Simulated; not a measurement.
# Na2S: shear stress against shear

Na2S (antifluorite, Fm-3m, 23.611 Å³/atom and stress up to 0.01 GPa in the relaxed cell, cube axes along x, y and z) under an engineering shear γ in the xy plane. PBE in a plane-wave DFT program (PAW, default set), 420 eV, 9×9×9 Γ-centred mesh, Fermi-Dirac smearing 0.05 eV; ions are relaxed, or left where forces stay under 0.02 eV/Å, within the symmetry of each cell. Stress is positive for a compressed cell.

Here s stands for strain and y for shear stress.

```
strain (%)  shear stress (GPa)
----------  ------------------
0.00                      0.00
0.58                     -0.10
1.14                     -0.20
1.72                     -0.31
4.00                         ?
```

### Question
Using a straight line, estimate the missing y at s = 4.00 from the other rows, showing the fit.

### Answer
Means: s 0.86000, y -0.153. About the means, the sum of products is -0.29460 and the sum of squares of s is 1.6360; the slope is their ratio. Least squares gives y = 0.002 - 0.1801·s. Residuals (row less fit): -0.002, 0.002, 0.003, -0.002; standard error 0.004 (degrees of freedom: 2). The slope gives the elastic constant C44 = 18.0 ± 0.3 GPa (± standard error of the fit, which holds the terms cut off). At the withheld row, y = 0.002 - 0.1801 × 4.00 = -0.718 GPa. The calculation gives -0.70 GPa, 0.018 GPa above the prediction (2.6 % of the range of y in the table). The row lies outside the fitted rows, so this is an extrapolation. The scatter of the fitted rows lies at the last printed digit.

Rows are the converged runs of the series near zero and its far end, less any whose ions stayed unrelaxed beside relaxed ones; series whose fitted rows scatter by over a few per cent of the range, as at a crossing or softening among them, aren't shown in this form. Most that stay on the fit to the last digits aren't either.
